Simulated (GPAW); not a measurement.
**σyy against uniaxial strain in fcc Pb (space group 225): C12 (GPAW, PBE)**

```yaml
crystal:
  lattice:
    - [0.00000, 2.51507, 2.51507]
    - [2.47735, 0.00000, 2.51507]
    - [2.47735, 2.51507, 0.00000]
  atoms:
    - { symbol: Pb, position: [0.00000, 0.00000, 0.00000] }
```

Method of the run: PBE, GPAW PAW datasets PBE (gpaw-data 1.0.1) (plane waves; GPAW). Settings: mode = pw; ecut = 585 eV; xc = PBE; kpts = 30 30 30; mesh shift (steps) = 0 0 0; occupations.name = fermi-dirac; occupations.width = 0.05 eV; nbands = -7; convergence.density = 1e-06 e/electron; convergence.energy = 1e-06 eV/electron; symmetry.symmorphic = false; symmetry.tolerance = 0.0005; maxiter = 120. The cell above is the first row's. The rows stretch one cube axis (x) by the strain ε and hold the other two. Stress is positive in tension. In all rows the k mesh is held.

```
ε (%)  σyy (GPa)
-----  ---------
-1.5           ?
-1.0      -0.367
-0.5      -0.171
0.0        0.018
0.5        0.205
1.0        0.386
1.5        0.559
2.0        0.727
```

Task: Using a parabola, estimate the missing σyy at ε = -1.5 from the other rows, showing the fit.

Result: Least squares gives σyy = 0.0196 + 0.37605·ε - 0.01105·ε². Residuals (row less fit): 0.0005, 0.0002, -0.0016, 0.0001, 0.0014, 0.0002, -0.0005; standard error 0.0011 (degrees of freedom: 4). The slope at ε = 0, 0.37605 GPa per cent, gives C12 ≈ 100 × 0.37605 = 38 GPa, for the static lattice. At the withheld row, σyy = 0.0196 + 0.37605 × (-1.5) - 0.01105 × (-1.5)² = -0.5693 GPa. The calculation gives -0.567 GPa, 0.0023 GPa above the prediction (0.2 % of the range of σyy in the table). The row lies outside the fitted rows, so this is an extrapolation. From the scatter of the fitted rows alone, a prediction at this place has a standard error of 0.0021 GPa, so the miss is 1.1 times that.

Carrying the step between the two nearest rows on in a straight line would have given -0.563, off by 0.004; series whose last step already gives the withheld value aren't shown. The reference cell has the volume at which an earlier scan in this program and functional put its minimum by a fit. The unstrained cell stands at a pressure of -0.02 GPa, and the constants belong to that pressure. Spin-orbit coupling is off. Without a gap such slopes are sensitive to mesh and smearing. Cutoffs and mesh are single choices, not tested for convergence of this quantity. Series with a scatter that would blur these digits, or in which a gap closes, are not shown. Strain series were run only where this level's volume lies within 10 % of a first guess from the measured size.
